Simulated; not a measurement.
A computed series for Si: pressure series

Take Si (space group Ia-3, No. 206; a = 6.659 Å) as the base.

Cell and atoms are relaxed at each pressure.

Calculations: Kohn–Sham DFT with the PBE functional, run with PAW and 420 eV plane waves, spin-orbit coupling left out.

```tsv
case	density	shortest interatomic distance
base	2.53 g/cm³	2.341 Å
pressure −2 GPa	2.46 g/cm³	2.346 Å
pressure −1 GPa	2.50 g/cm³	2.343 Å
pressure 0.3 GPa	2.54 g/cm³	2.339 Å
pressure 0.7 GPa	2.55 g/cm³	2.338 Å
pressure 1.5 GPa	___	___
pressure 3 GPa	2.61 g/cm³	2.334 Å
pressure 5 GPa	2.66 g/cm³	2.331 Å
pressure 7.5 GPa	2.73 g/cm³	2.327 Å
pressure 10 GPa	2.78 g/cm³	2.312 Å
```

### Question
Fill in the withheld entries from the trend.

### Answer

- pressure 1.5 GPa, density: 2.57 g/cm³
- pressure 1.5 GPa, shortest interatomic distance: 2.336 Å

Load acts through the strain it causes; cell and atoms are relaxed under it. No phonon test of stability was made. Competing high-pressure phases were not computed. This is not the structure that Si has at room temperature and ambient pressure.
